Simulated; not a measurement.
The starting structures come from a database of crystals and need not be the phases stable at ambient conditions.

```
CELL_PARAMETERS angstrom
      4.84693     0.00000     0.00000
      0.00000     4.98540     0.00000
      0.00000     0.00000     7.08994
ATOMIC_POSITIONS crystal
  Al 0.74785 0.96949 0.39040
  Al 0.25215 0.03051 0.60960
  Al 0.75215 0.46949 0.10960
  Al 0.24785 0.53051 0.89040
  Al 0.75215 0.03051 0.89040
  Al 0.24785 0.96949 0.10960
  Al 0.74785 0.53051 0.60960
  Al 0.25215 0.46949 0.39040
  O  0.89298 0.89802 0.65400
  O  0.10702 0.10198 0.34600
  O  0.60702 0.39802 0.84600
  O  0.39298 0.60198 0.15400
  O  0.60702 0.10198 0.15400
  O  0.39298 0.89802 0.84600
  O  0.89298 0.60198 0.34600
  O  0.10702 0.39802 0.65400
  O  0.95060 0.75000 0.00000
  O  0.04940 0.25000 0.00000
  O  0.54940 0.25000 0.50000
  O  0.45060 0.75000 0.50000
```

Space group of this cell: Pbcn. The cell is taken as given; by r2SCAN its mean pressure is -7.3 GPa.

Level of theory: r2SCAN (plane waves, PAW).

The current runs along the normal of the first two printed vectors; no spin-orbit coupling. Scaled by the factor s: both lengths across the current (ions clamped). Meshes 6×6×4 and 6×6 across the current in all rows.

| s | mean pressure (GPa) | slowest mid-gap decay constant κ (1/Å) |
|---|---|---|
| 0.98 | 3.2 | ? |
| 1.00 | -7.3 | 0.377 |
| 1.02 | -15.9 | 0.358 |

Take the slope of the slowest mid-gap decay constant κ against ln s from the two given rows, extrapolate to s = 0.98, and say what the run there gives.

Slope = (0.358 − 0.377) / ln 1.02 = -0.959 1/Å. The line gives 0.377 + (-0.959) × ln 0.98 = 0.396 1/Å. The run gives 0.396 1/Å, on the line to the digits shown.
